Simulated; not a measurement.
Seebeck coefficient (μV/K, mean over directions) of n-type AgBr (Fm-3m) against carrier density, PBEsol, rigid bands. Computed gap 0.50 eV; densities at which minority carriers matter at this gap, or further valleys turn the trend, are left out. Conductivity mass 0.188 mₑ (harmonic mean over directions), N_c = 2.0e18 cm⁻³ at 300 K.

```csv
electron density,300 K,500 K
3e18 cm⁻³,-191,-252
1e19 cm⁻³,-109,-160
3e19 cm⁻³,-58,___
1e20 cm⁻³,-28,___
3e20 cm⁻³,-15,-25
```

**Question.** Some entries are withheld; supply them.

**Answer.** 
- 3e19 cm⁻³, 500 K: -93
- 1e20 cm⁻³, 500 K: -46

Rigid bands with a gap fixed in temperature, one relaxation time for all states, no polarons or phonon drag, and whether or not such doping can be reached. Spin-orbit coupling is left out.
